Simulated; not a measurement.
A computed series for Ta: alloy series

Take Ta in the bcc (W type) structure (space group Im-3m, No. 229; a = 3.320 Å) as the base.

The other end (x = 1) is Hf in the bcc (W type) structure (space group Im-3m, No. 229; a model cell): 22.30 Å³/atom, gap zero; this end may not be an ambient phase.

Hf replaces a fraction x of Ta; each row is one arrangement (x, atoms in the cell, starting space group or random), fully relaxed.

All numbers come from PBE, without spin-orbit coupling.

Notes on the quantities. mixing energy: to 0.01 eV only: unlike meshes or grids.

```json
[
 {"variant": "base", "mixing energy": "–", "volume per atom": "18.29 Å³"},
 {"variant": "x(Hf) = 0.25, 4 atoms, P4/mmm (arrangement A)", "mixing energy": "+0.03 eV/atom", "volume per atom": "19.30 Å³"},
 {"variant": "x(Hf) = 0.25, 4 atoms, P4/mmm (arrangement B)", "mixing energy": "+0.07 eV/atom", "volume per atom": "19.10 Å³"},
 {"variant": "x(Hf) = 0.25, 4 atoms, Immm", "mixing energy": "+0.05 eV/atom", "volume per atom": "19.17 Å³"},
 {"variant": "x(Hf) = 0.5, 4 atoms, Fd-3m", "mixing energy": "+0.06 eV/atom", "volume per atom": "20.02 Å³"},
 {"variant": "x(Hf) = 0.75, 4 atoms, P2/m", "mixing energy": "0.00 eV/atom", "volume per atom": "21.30 Å³"},
 {"variant": "x(Hf) = 0.75, 4 atoms, P4/mmm", "mixing energy": "+0.05 eV/atom", "volume per atom": "21.18 Å³"},
 {"variant": "x(Hf) = 0.75, 4 atoms, Immm", "mixing energy": "+0.02 eV/atom", "volume per atom": "21.43 Å³"}
]
```

Each cell is one ordered arrangement of few atoms, which overstates ordering effects compared with a random alloy. No phonon test of stability was made. The final runs are not spin-polarised. An odd electron count without spin: HfTa3 and Hf3Ta. HfTa3, HfTa and Hf3Ta have a high density of states at the Fermi level and may be magnetic at this level. Under x(Hf) = 0.75, 4 atoms, Immm the cell changed shape so far that it is another structure. This is not the structure that Hf has at room temperature and ambient pressure.
